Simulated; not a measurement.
Base system: ZnGeP2 in the chalcopyrite structure (space group I-42d, No. 122; a = 5.424 Å, c = 10.710 Å). Axes: x, y, z lie along a, b, c of the conventional cell.

Level of theory: PBEsol (plane waves to 420 eV, PAW, scalar-relativistic without spin-orbit coupling).

The change: uniaxial strain ε_xx = +0.75 %, all other strain components held at zero; the atoms relax in the strained cell.

Q: Predict the stress tensor and what it implies for the stiffness.

A: Stress of the strained cell less that of the base (GPa, compression positive):
```
  -0.97    0.00    0.00
   0.00   -0.43    0.00
   0.00    0.00   -0.44
```

Then −Δσ_ii/ε with ε = 0.0075 gives relaxed-ion elastic constants: C11 ≈ 129 GPa, C12 ≈ 57 GPa and C13 ≈ 58 GPa.

Whether these cells are dynamically stable was not tested.

The program is an electronic-structure code.
